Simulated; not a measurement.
Results of PBE (PAW) for CsCl-type ZrRu.

Settings: plane-wave cutoff 500 eV, no spin polarisation, scalar-relativistic PAW data made under PBE.

Computed at the level's own relaxed cell.

What does this level give for the equilibrium volume per atom and equilibrium lattice constant a?


* **equilibrium volume per atom**: 17.48 Å³/atom
* **equilibrium lattice constant a**: 3.270 Å

Computed values are for the static lattice.

Computing time: very roughly 50 core-seconds.

The program is a quantum-chemistry and plane-wave code.
